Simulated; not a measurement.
**Worked sum: formation energy of Li6PS5F (F-43m) from the elements**

Subject: the formation energy of Li6PS5F (F-43m) from the elements. Reaction: 5 S (Fddd) + P (black phosphorus) + 6 Li (bcc) + 1/2 F2 (gas) → Li6PS5F (F-43m). A negative value means that the right-hand side lies lower. The value is per atom of the solid.

Li6PS5F (F-43m), 13 atoms in the cell; this is a structure built by hand that this text hasn't matched to a measured one. Conventional cell: a = 10.039 Å, b = 10.039 Å, c = 10.039 Å, α = 90.00°, β = 90.00°, γ = 90.00°.

Setting: static, neutral cells (PAW) whose structures rest at the PBE+D3(BJ) level. The program runs with its default PAW set. Larger cells are relaxed from a start prepared with the learned potential CHGNet, on a coarser mesh till forces fall under 0.03 eV/Å, which some starts already meet.

Total energies of the cells in eV, at zero smearing width. They compare only within one column; the weights balance every element.

| cell | atoms | weight | PBE+D3(BJ) |
|---|---|---|---|
| Li6PS5F (F-43m) | 13 | +32/5 | -7317.07614 |
| S (Fddd) | 32 | −1 | -28872.18943 |
| P (black phosphorus) | 4 | −8/5 | -3024.16021 |
| Li (bcc) | 1 | −192/5 | -204.86466 |
| F2 (gas) | 2 | −16/5 | -1611.19155 |

PBE+D3(BJ): 32/5 × (-7317.07614) − (-28872.18943) − 8/5 × (-3024.16021) − 192/5 × (-204.86466) − 16/5 × (-1611.19155) = -95.826 eV; dividing by 416/5 atoms gives -1.15 eV/atom.

What follows from the PBE+D3(BJ) value: A formula unit of Li6PS5F has 13 atoms, so it forms with -1.1517 × 13 = -14.972 eV, or -1444.6 kJ/mol at 96.485 kJ/mol per eV.
